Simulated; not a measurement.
PbTiO3 under a change: pressure 9 GPa

The reference is PbTiO₃ (space group P4mm, No. 99; a = 3.860 Å, c = 4.260 Å).

Perturbation: a hydrostatic pressure of 9 GPa.

Computed with PBEsol, no spin-orbit coupling. Settings: 9×9×8 k-points, 0.05 eV Fermi–Dirac smearing.

The volume per atom falls by 1.07 Å³ (12.70 Å³ → 11.63 Å³) and the density goes up by 0.727 g/cm³, from 7.93 g/cm³ to 8.65 g/cm³. The lattice parameter a decreases by 0.009 Å to 3.851 Å and the c/a ratio shrinks by 0.0854 (1.104 → 1.018). The shortest interatomic distance rises by 0.056 Å to 1.818 Å and the enthalpy H = E + PV relative to the base's energy comes out as +0.68 eV/atom. The band gap drops by 0.17 eV (1.70 eV → 1.53 eV) and the gap character stays indirect, X → Z. The smallest direct gap falls by 0.71 eV, from 2.36 eV to 1.65 eV and the mean gap deformation potential ΔEg/Δln V is +1.9 eV.

Final structure:

```
CELL_PARAMETERS angstrom
      3.85125     0.00000     0.00000
      0.00000     3.85125     0.00000
      0.00000     0.00000     3.92100
ATOMIC_POSITIONS crystal
  Ti 0.50000 0.50000 0.44491
  Pb 0.00000 0.00000 0.96342
  O  0.50000 0.50000 0.90846
  O  0.50000 0.00000 0.39461
  O  0.00000 0.50000 0.39461
```

Cost of the whole job for the changed cell (relaxation, final SCF and bands): around 80 core-seconds (rough).

With Pb present, leaving out spin-orbit coupling can change the band edges. Load acts through the strain it causes; cell and atoms are relaxed under it. Stability against distortions was not tested. No other phases were tried under pressure. The final runs are not spin-polarised.
